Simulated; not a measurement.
Worked example: self-consistent single point of BiTeBr (P3m1, 3 atoms in the cell) in the unnamed code.

Method of the run: PBEsol, default PAW files made with PBE (plane waves; the unnamed code).

The change in words: lattice scaled by 0.98; basis.ecutwfc: 30.9 Ry → 74.2 Ry. Reference geometry:
```xyz
3
Lattice="4.2967 0.0000 0.0000 -2.1484 3.7211 0.0000 0.0000 0.0000 6.7873" Properties=species:S:1:pos:R:3 pbc="T T T"
Bi     0.0000     0.0000     0.0917
Te     0.0000     2.4807     1.7710
Br     2.1484     1.2403     4.9746
```

Reference input (self-consistent single point, DFT, PBEsol, plane waves, default PAW files made with PBE): basis.ecutwfc = 30.9 Ry; kpoints.mp_grid.grid = 7 7 4; hamiltonian.xc = pbesol; hamiltonian.pseudopotentials = {kind: paw} (the program's default PAW files); scf.occupations.method = fermi_dirac; scf.occupations.width = 0.0007 Ry. This run's input differs from it in these lines:

Unnamed-code input:
```diff
@@ -2,5 +2,5 @@
   lattice:
-    - [4.29670100, 0.00000000, 0.00000000]
-    - [-2.14835100, 3.72105200, 0.00000000]
-    - [0.00000000, 0.00000000, 6.78734700]
+    - [4.21076700, 0.00000000, 0.00000000]
+    - [-2.10538400, 3.64663100, 0.00000000]
+    - [0.00000000, 0.00000000, 6.65160000]
   atoms:
@@ -10,3 +10,3 @@
 basis:
-  ecutwfc: 30.9 Ry
+  ecutwfc: 74.2 Ry
 kpoints:
```

The program printed (abridged):

```
SCF iter   1: F=—  HF=-21881.345601 eV  |F-HF|=—  |Δ(HF+E_count)|=         —  Δρ=1.96e-3  dr2=6.21e-3  ethr=1.77e-3  ⟨swp⟩=7.7  Hψ=3470  notcnv=0
all-band conjugate gradients solve this SCF's bands
preconditioner: auto → Resta (q_TF=auto, 2.314 Å⁻¹)
SCF iter   2: F=—  HF=-21881.343353 eV  |F-HF|=—  |Δ(HF+E_count)|=   2.25e-3  Δρ=1.08e-3  dr2=1.13e-3  ethr=1.63e-5  ⟨swp⟩=3.0  Hψ=1440  notcnv=0
   [... lines left out ...]
SCF iter   4: F=—  HF=-21881.343502 eV  |F-HF|=—  |Δ(HF+E_count)|=   5.18e-5  Δρ=1.24e-4  dr2=2.35e-5  ethr=3.21e-7  ⟨swp⟩=2.4  Hψ=896  notcnv=0
SCF iter   5: F=—  HF=-21881.343519 eV  |F-HF|=—  |Δ(HF+E_count)|=   1.71e-5  Δρ=2.62e-5  dr2=9.71e-7  ethr=6.19e-8  ⟨swp⟩=2.4  Hψ=1007  notcnv=0
SCF iter   6: F=—  HF=-21881.343520 eV  |F-HF|=—  |Δ(HF+E_count)|=   1.22e-6  Δρ=1.29e-5  dr2=2.95e-7  ethr=2.55e-9  ⟨swp⟩=2.0  Hψ=1176  notcnv=0
SCF iter   7: F=-21881.343520 eV  HF=-21881.343520 eV  |F-HF|=3.33e-8  |Δ(HF+E_count)|=   1.80e-7  Δρ=2.96e-6  dr2=1.88e-8  ethr=2.63e-10  ⟨swp⟩=6.4  Hψ=3130  notcnv=0
SCF 1 converged in 7 iterations: F = -21881.343520 eV  dr2 = 1.88e-8
Free energy (F): -21881.343520 eV
Internal energy: -21881.343520 eV  (E = F + TS)
E sigma→0 (E₀):  -21881.343520 eV
Fermi energy:    7.008394 eV
--- Forces (eV/Å), atoms counted from 1 ---
  atom   1  Bi    -0.00000000     0.00000000    -0.81611437
  atom   2  Te     0.00000000     0.00000000     0.92320198
  atom   3  Br     0.00000000     0.00000000    -0.10704799
--- Stress (GPa, compression-positive) ---
        2.359134      -0.000000       0.000000
       -0.000000       2.359134      -0.000000
        0.000000       0.000000       2.406962
  P = ⅓ Tr σ = 2.3751 GPa (23.751 kbar)
  The stress holds the Pulay correction. Without it, at fixed plane waves, as pw.x and ABINIT print it: P = 2.3745 GPa
```

The run converged in 7 iterations. Against the reference run the free energy goes up by 10.7 meV/atom, the pressure goes from -0.42 to 2.38 GPa, the largest force goes from 0.515 to 0.923 eV/Å and the gap on the mesh moves little (1.196 to 1.197 eV).

The starting cell comes from a database of computed structures (which also holds hypothetical and non-ambient phases and stackings), without a prior relaxation at this level. Its lattice was rescaled by up to half a per cent. One atom was moved a little off its site on purpose. For this run, on top of that: lattice scaled by 0.98. Spin-orbit coupling is off. The unnamed code's pressure includes its estimate of the finite-basis (Pulay) stress.
